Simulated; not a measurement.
The starting structures come from a database of crystals and need not be the phases stable at ambient conditions.

By PBEsol, the system below comes out a metal.

Given:

```xyz
2
Lattice="3.2239 0.0000 0.0000 0.0000 3.2239 0.0000 0.0000 0.0000 3.2239" Properties=species:S:1:pos:R:3 pbc="T T T"
Al     0.0000     0.0000     0.0000
Au     1.6120     1.6120     1.6120
```

Space group of this cell: Pm-3m, CsCl type. The cell is taken as given; by PBEsol its mean pressure is -5.0 GPa.

The current runs along the normal of the first two printed vectors, the (001) plane. All runs by the program, plane waves and PAW, without spin-orbit coupling; the base is PBEsol.

| run | mean pressure (GPa) | G/A, both spins (10¹⁵ S/m²) |
|---|---|---|
| base | -5.0 | 0.95 |
| all lengths scaled by 0.98 | 2.3 | ___ |
| all lengths scaled by 1.02 | -10.1 | ___ |
| lengths across the current scaled by 0.98, ions clamped | -0.4 | 0.95 |
| lengths across the current scaled by 1.02, ions clamped | -8.6 | 0.94 |
| lengths along the current scaled by 0.97, ions clamped | -1.6 | ___ |
| lengths along the current scaled by 1.03, ions clamped | -7.7 | 1.02 |

Some entries are withheld; supply them.


- all lengths scaled by 0.98, G/A, both spins (10¹⁵ S/m²): 0.89
- all lengths scaled by 1.02, G/A, both spins (10¹⁵ S/m²): 0.96
- lengths along the current scaled by 0.97, ions clamped, G/A, both spins (10¹⁵ S/m²): 0.86
